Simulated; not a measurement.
HgF (I4/mmm, No. 139; cell taken from a computed entry): band gap by level of theory

No measured value is used here.

```tsv
level (code)	value (eV)	cell (Å³/atom)
LDA	1.32	17.02
r²SCAN+rVV10	1.56	17.78
dielectric-dependent PBEsol hybrid	2.80	18.42
HSE06	2.40	18.42
PBE0	3.07	18.42
r²SCAN0	3.27	18.42
```

Computed values are for a static lattice. Levels without +SOC have no spin–orbit coupling; where heavier elements are present it shifts gaps, mostly down, and can invert bands.  Values are at the PBEsol cell; LDA at the level's own relaxed cell; r²SCAN+rVV10 at the level's own equilibrium cell. Cutoffs and k meshes differ between the levels. The program's density-functional and Hartree–Fock values are scalar-relativistic unless marked +SOC, with PAW data made under PBE.

The program is a first-principles code.
